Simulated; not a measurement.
rock-salt HfN (0 0 1) on zinc-blende CdTe (0 0 1) (film strained to the substrate, started from cuts of the bulks and a machine-learned relaxation; slabs Cd4Te4 and Hf8N8, both on their formulas)

A periodic stack without vacuum, rock-salt HfN (0 0 1) on zinc-blende CdTe (0 0 1) (film strained to the substrate, started from cuts of the bulks and a machine-learned relaxation; slabs Cd4Te4 and Hf8N8, both on their formulas): substrate slab Cd4Te4, film Hf8N8, surface cells [[1, 0], [1, 1]] and [[0, -1], [2, 1]], film strained by +2.9 and +2.9 %, outermost planes Te/Cd and HfN/HfN as cut, which need not be the usual terminations.

The start was prepared with a machine-learned potential, and the result is one local minimum, with the in-plane cell held and forces under 0.04 eV/Å; the film stays close to rock salt, but the outermost Cd plane of the CdTe has sunk almost into the Te plane next to it, so that this face is no longer a plain zinc-blende cut.

The numbers are results of PBE (plane waves to 420 eV, PAW), not measurements. Spin–orbit coupling is left out; the runs are not spin-polarised. Its k-point mesh 7×7×1, Fermi–Dirac width 0.05 eV.

| Item | Result |
|---|---|
| interface area | 21.9 Å² |
| period | 22.90 Å |
| heights between the nearest atoms of the two slabs at the two interfaces | 2.76 and 2.87 Å |
| Hf–Te contacts across the interfaces within 1.22 times the sum of covalent radii | 2, mean 3.03 Å |
| Cd–Hf contacts across the interfaces within 1.22 times the sum of covalent radii | 1, mean 2.94 Å |

```yaml
crystal:
  lattice:
    - [4.67369, 0.00219, 0.26239]
    - [0.00166, 4.68055, -0.06836]
    - [1.36229, 0.42268, 23.00682]
  atoms:
    - { symbol: Cd, position: [0.85936, 0.06986, 0.28399] }
    - { symbol: Cd, position: [0.43822, 0.57462, 0.13903] }
    - { symbol: Cd, position: [0.11701, 0.07053, 0.52531] }
    - { symbol: Cd, position: [0.26151, 0.56887, 0.43003] }
    - { symbol: Te, position: [0.89600, 0.57099, 0.21324] }
    - { symbol: Te, position: [0.48128, 0.07380, 0.06952] }
    - { symbol: Te, position: [0.71543, 0.57006, 0.50798] }
    - { symbol: Te, position: [0.31560, 0.06997, 0.35815] }
    - { symbol: Hf, position: [0.66950, 0.05685, 0.74575] }
    - { symbol: Hf, position: [0.16831, 0.55645, 0.74674] }
    - { symbol: Hf, position: [0.23257, 0.05760, 0.64817] }
    - { symbol: Hf, position: [0.72475, 0.55845, 0.64573] }
    - { symbol: Hf, position: [0.55418, 0.05277, 0.94408] }
    - { symbol: Hf, position: [0.05793, 0.55270, 0.93880] }
    - { symbol: Hf, position: [0.11224, 0.05450, 0.84206] }
    - { symbol: Hf, position: [0.61277, 0.55542, 0.84185] }
    - { symbol: N, position: [0.16904, 0.05699, 0.74205] }
    - { symbol: N, position: [0.67258, 0.55651, 0.74032] }
    - { symbol: N, position: [0.71493, 0.05814, 0.64912] }
    - { symbol: N, position: [0.22561, 0.55955, 0.64961] }
    - { symbol: N, position: [0.05801, 0.05116, 0.93821] }
    - { symbol: N, position: [0.55700, 0.55571, 0.93983] }
    - { symbol: N, position: [0.61030, 0.05512, 0.84706] }
    - { symbol: N, position: [0.10916, 0.55433, 0.84765] }
```
